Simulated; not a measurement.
Base system: SnO (space group Cmce, No. 64; a = 4.5089 Å, b = 5.1626 Å, c = 12.1443 Å; each Sn has four O neighbours at 2.14 to 2.40 Å; not the common tetragonal litharge form).

It is then changed as follows: a hydrostatic pressure of 10 GPa.

Levels (PAW): r2SCAN+rVV10 (500 eV, without spin-orbit coupling); HSE06 (420 eV, no SOC).

The geometry is relaxed with r2SCAN+rVV10.

| Item | Value |
|---|---|
| r2SCAN+rVV10 band gap | 1.10 eV |

### Question
What does HSE06 give at this geometry for the band gap?

### Answer
The band gap goes up by 0.266 eV to 1.36 eV.

Single points use the geometry relaxed with r2SCAN+rVV10. Their cutoffs differ, which shifts pressures a little. The hybrid gap comes from the SCF mesh plus the semilocal run's edge points and a few special points and is an upper bound. Load acts through the strain it causes; cell and atoms are relaxed under it. Stability against distortions was not tested. Competing high-pressure phases were not computed.
